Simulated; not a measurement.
Cost and result by functional for the surface energy of the (100) surface of rock-salt HfC in its 1x1 cell (cut with top plane C + Hf, bottom plane C + Hf), outermost plane spacing 2.33 Å in the ideal cut, in the program (plane waves, PAW). Single points on the PBE structure, on one kind of machine; costs are rough ratios of the slab run's core time (references not counted) to the cheapest single point. r2SCAN's cost holds its higher cutoff (500 against 420 eV). Differences are taken against r2SCAN for comparison alone: no measured value is at hand, so the table doesn't rank accuracy.

Slab: 12 atoms, C6Hf6, 11.6 Å thick at the start; k 11x11x1, smearing 0.1 eV, dipole-corrected; all atoms relaxed; symmetry of the start imposed; no spin, no spin-orbit, no U. These notes are the PBE run's.

| functional | relative cost | surface energy (J/m²) | less r2SCAN (J/m²) |
|---|---|---|---|
| LDA | 1 | 2.12 | 0.25 |
| PBEsol | 1 | 1.97 | 0.10 |
| RPBE | 1 | 1.51 | -0.36 |
| r2SCAN | 2 | 1.87 | 0.00 |
| PBE (the relaxed run's value) | – | 1.71 | -0.16 |

The values span 0.61 J/m², while the single points' costs differ by a factor of roughly 2. Differences are of unrounded values.

The program is a first-principles code.
